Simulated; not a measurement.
Take MgB$_{2}$ (space group P6/mmm, No. 191; a = 3.075 Å, c = 3.525 Å; relaxed with 0.1 eV smearing) as the base. Axes: x lies along a and z along c of the hexagonal cell.

(Cell as relaxed with PBE.)

Levels (PAW): PBE (420 eV, no spin-orbit coupling); r2SCAN (500 eV, scalar-relativistic without spin-orbit coupling).

Each level relaxes its own structure.

| base | PBE | r2SCAN |
|---|---|---|
| volume per atom | 9.62 Å³ | 9.55 Å³ |
| lattice parameter a | 3.075 Å | 3.069 Å |
| band gap | zero | zero |

Perturbation: biaxial strain +4.84 %, plane normal [001], relaxed out of plane (Cartesian); in-plane vectors clamped, the third vector and the atoms free.

```json
[
 {"quantity": "volume per atom", "PBE": "10.43 Å³", "r2SCAN": "…"},
 {"quantity": "pressure (mean of the normal stresses, compression positive)", "PBE": "-12.5 GPa", "r2SCAN": "…"}
]
```

Predict the r2SCAN column.


- volume per atom, r2SCAN: 10.36 Å³
- pressure (mean of the normal stresses, compression positive), r2SCAN: -13.0 GPa

PBE's volume per atom lies 0.07 Å³ above r2SCAN's (0.6 %); PBE's pressure lies 0.5 GPa above r2SCAN's. Neither level is exact; r2SCAN is the comparison here, not a measurement.

No phonon test of stability was made. All final runs are without spin polarisation.
